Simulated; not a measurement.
Surface energy of the (11-20) surface of 4H silicon carbide in its 1x1 cell (cut with top plane 4 C + 4 Si, bottom plane 4 C + 4 Si), relaxed from an ideal cut (the real face may reconstruct), outermost plane spacing 1.55 Å in the ideal cut, worked from total energies, which count from the potentials' own zero.

Computed with RPBE, at the PBE geometry (plane waves to 420 eV, PAW).

Model: 64-atom slab, C32Si32, 10.8 Å thick at the start, 5x3x1 mesh, Fermi-Dirac 0.025 eV, dipole correction, single point; on the structure that PBE left under its start's symmetry; no spin, no spin-orbit, no U.

| quantity | value |
|---|---|
| slab, C32Si32 | -28509.7569 eV |
| bulk cell, C4Si4, on the slab's in-plane mesh | -3565.9223 eV |
| area of one face | 54.284 Å² |

Task: What surface energy follows, as the mean over the slab's two faces?

Result: the slab holds N = 8 bulk cells, so E(slab) − N·E(bulk) = 17.621 eV. Divided by 2A = 108.57 Å² this is 162.3 meV/Å², and with 1 eV/Å² = 16.02 J/m², γ = 2.60 J/m².
